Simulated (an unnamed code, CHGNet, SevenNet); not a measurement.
## TiO2 (P2₁/c, No. 14, 12 atoms in the cell; start mp-430; high-pressure phase): equilibrium volume per atom by level of theory

No measured value is used here.

Question: Put these levels in order of the equilibrium volume per atom that they give for TiO2 (P2₁/c, No. 14, 12 atoms in the cell; start mp-430; high-pressure phase), smallest first: CHGNet 0.3.0, SevenNet-l3i5, r²SCAN+rVV10 (unnamed code).

Answer: r²SCAN+rVV10 (9.58 Å³/atom), SevenNet-l3i5 (9.94 Å³/atom), CHGNet 0.3.0 (10.21 Å³/atom)

CHGNet 0.3.0, r²SCAN+rVV10, SevenNet-l3i5: the relaxation could not lower the start's symmetry, so the cell can be a saddle point above a distorted one. The unnamed code's density-functional and Hartree–Fock values are scalar-relativistic unless marked +SOC, with PAW data made under PBE.

Machine-learned potentials (CHGNet 0.3.0, SevenNet-l3i5) are trained on DFT data: a solid inside that data is no test of them.

A start named mp-… is a Materials Project structure, which need not be a measured phase.
